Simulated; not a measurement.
Run on the (110) slab of Cl2 (cut from a parent of space group no. 64; 24 atoms in the cell): relaxation of the atoms.

Level of theory: PBE, PAW files (plane waves).

Input as run:

Input:
```yaml
# Cl
crystal:
  lattice:
    - [8.528436, 0.000000, 0.000000]
    - [0.000000, 7.832806, 0.000000]
    - [0.000000, 0.000000, 25.500200]
  atoms:
    - { symbol: Cl, position: [0.393465, 0.760915, 0.383490] }
    - { symbol: Cl, position: [0.605805, 0.832976, 0.413509] }
    - { symbol: Cl, position: [0.891821, 0.694391, 0.341389] }
    - { symbol: Cl, position: [0.111254, 0.629961, 0.311893] }
    - { symbol: Cl, position: [0.391995, 0.266954, 0.384406] }
    - { symbol: Cl, position: [0.613010, 0.325133, 0.414809] }
    - { symbol: Cl, position: [0.893431, 0.195892, 0.345458] }
    - { symbol: Cl, position: [0.107586, 0.117803, 0.314748] }
    - { symbol: Cl, position: [0.392613, 0.048420, 0.520193] }
    - { symbol: Cl, position: [0.603860, 0.098185, 0.548441] }
    - { symbol: Cl, position: [0.900098, 0.972404, 0.484448] }
    - { symbol: Cl, position: [0.099406, 0.913046, 0.449481] }
    - { symbol: Cl, position: [0.399798, 0.549182, 0.512762] }
    - { symbol: Cl, position: [0.603205, 0.623726, 0.548978] }
    - { symbol: Cl, position: [0.897727, 0.467557, 0.482686] }
    - { symbol: Cl, position: [0.097145, 0.413395, 0.447295] }
    - { symbol: Cl, position: [0.391470, 0.328814, 0.654766] }
    - { symbol: Cl, position: [0.611476, 0.416561, 0.687622] }
    - { symbol: Cl, position: [0.885804, 0.254254, 0.617893] }
    - { symbol: Cl, position: [0.104115, 0.203634, 0.585528] }
    - { symbol: Cl, position: [0.395179, 0.834227, 0.656541] }
    - { symbol: Cl, position: [0.604737, 0.900748, 0.690033] }
    - { symbol: Cl, position: [0.897574, 0.754263, 0.619460] }
    - { symbol: Cl, position: [0.107425, 0.693342, 0.584168] }
basis:
  ecutwfc: 420.0
kpoints:
  mp_grid:
    grid: [3, 4, 1]
hamiltonian:
  xc: pbe
  pseudopotentials:
    paw: { folder: ./paw }
    kind: paw
scf:
  occupations:
    method: cold
    width: 0.1
  convergence:
    dr2_threshold: 1.0e-03 eV
relax:
  f_tol: 0.03
output:
  forces: true
  eigenvalues: true
  stress: true
```

The program printed (abridged):

```
   [... SCF lines of the steps left out ...]
relax step   1: F+E_penalty+E_count = -25907.11488537 eV  Δ(F+E_penalty+E_count) = +0.000e0 eV  max|allowed force component| = 1.531e0 eV/Å  Δτ_max = 0.0000 Å  (6 SCF iters, accepted)
relax step   2: F+E_penalty+E_count = -25907.54002948 eV  Δ(F+E_penalty+E_count) = -4.251e-1 eV  max|allowed force component| = 6.130e-1 eV/Å  Δτ_max = 0.1949 Å  (4 SCF iters, accepted)
relax step   3: F+E_penalty+E_count = -25907.64578291 eV  Δ(F+E_penalty+E_count) = -1.058e-1 eV  max|allowed force component| = 2.047e-1 eV/Å  Δτ_max = 0.2000 Å  (5 SCF iters, accepted)
   [... lines left out ...]
relax step   7: F+E_penalty+E_count = -25907.71993497 eV  Δ(F+E_penalty+E_count) = -7.513e-3 eV  max|allowed force component| = 3.094e-2 eV/Å  Δτ_max = 0.0648 Å  (3 SCF iters, accepted)
relax step   8: F+E_penalty+E_count = -25907.71896141 eV  Δ(F+E_penalty+E_count) = +9.736e-4 eV  max|allowed force component| = 3.620e-2 eV/Å  Δτ_max = 0.0922 Å  (4 SCF iters, rejected (line search))
relax step   9: F+E_penalty+E_count = -25907.72195767 eV  Δ(F+E_penalty+E_count) = -2.023e-3 eV  max|allowed force component| = 4.228e-3 eV/Å  Δτ_max = 0.0366 Å  (3 SCF iters, accepted)
Stability not checked (fill_not_monotonic)
Free energy (F): -25907.721958 eV
Internal energy: -25907.721958 eV  (E = F + TS)
E sigma→0 (E₀):  -25907.721958 eV
Fermi energy:    -2.872552 eV
--- Forces (eV/Å), atoms counted from 1 ---
  atom   1  Cl    -0.00238963    -0.00143252    -0.00057100
  atom   2  Cl    -0.00105915     0.00083811     0.00020374
  atom   3  Cl    -0.00002544     0.00133274     0.00052869
  atom   4  Cl     0.00071762     0.00137052    -0.00130489
  atom   5  Cl    -0.00178214     0.00227452    -0.00125017
  atom   6  Cl     0.00123021     0.00355903     0.00032305
   [... lines left out ...]
    - { symbol: Cl, position: [0.39437638093762756, 0.7991303703954615, 0.6703913817218805] }
    - { symbol: Cl, position: [0.6047649653115997, 0.8655655934641978, 0.7011522345421106] }
    - { symbol: Cl, position: [0.8957073553045276, 0.7528571237868087, 0.6448646039538258] }
    - { symbol: Cl, position: [0.10612532834962791, 0.6878308183477327, 0.6135652269762727] }
```

The run converged. Its SCF threshold of 1e-3 eV is far looser than the default, though, so the small final forces and the pressure may be off by as much as their own size. 

Summary of the result:
- Free energy E − TS (on the zero of these files) = -25907.7220 eV
- Top of the valence band (on the code's own zero) = -4.04 eV
- Gap on the k-point mesh = 2.19 eV
- Pressure averaged over the cell with its vacuum = 0.03 GPa
- Largest force (vector length) = 0.005 eV/Å
- Relaxation steps = 9

The starting cell comes from a database of computed structures (which also holds hypothetical and non-ambient phases and stackings), without a prior relaxation at this level. The slab is cut from that crystal, and its faces start unrelaxed. Its lattice was rescaled in the plane by a random factor within 2.5 % of one. For this run, on top of that: atoms moved at random. Spin polarisation is off, which suits the whole, closed-shell Cl2 molecules that this cut leaves; a gap of a slab can lie between surface states. A screw axis in the plane makes the two faces of the cut equivalent, up to the random moves of the atoms, and no dipole correction was used. No dispersion correction was used either, though dispersion largely holds the molecules of this crystal together: the slab thickens as it relaxes, and its spacings between molecules shouldn't be trusted.

Cost on one core of a shared machine: roughly 10 min.
